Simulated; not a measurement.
Take BeSe in the zinc blende structure (space group F-43m, No. 216; a = 5.1289 Å) as the base.

Now apply this change: the cell is scaled by 0.9877 in all directions; the atoms relax in the strained cell.

Levels (PAW): PBEsol (420 eV, no spin-orbit coupling); PBEsol+SOC (420 eV, spin-orbit coupling included).

The geometry is relaxed with PBEsol.

| Property | Value |
|---|---|
| PBEsol lowest conduction level above the VBM at special points | X 2.38 eV; U 3.59 eV; K 3.59 eV; L 4.43 eV |
| PBEsol pressure | 3.17 GPa |
| PBEsol smallest direct gap | 4.56 eV |

Q: How does going to PBEsol+SOC change the lowest conduction level above the VBM at special points, pressure and smallest direct gap?

A: The lowest conduction level above the VBM at special points becomes X 2.24 eV; U 3.44 eV; K 3.44 eV; L 4.28 eV (PBEsol: X 2.38 eV; U 3.59 eV; K 3.59 eV; L 4.43 eV); the pressure is still 3.17 GPa; the smallest direct gap falls by 0.14 eV to 4.42 eV. The threefold valence maximum splits by Δso ≈ 0.45 eV.

Single points use the geometry relaxed with PBEsol. The spin-orbit shifts are approximate. No phonon test of stability was made.
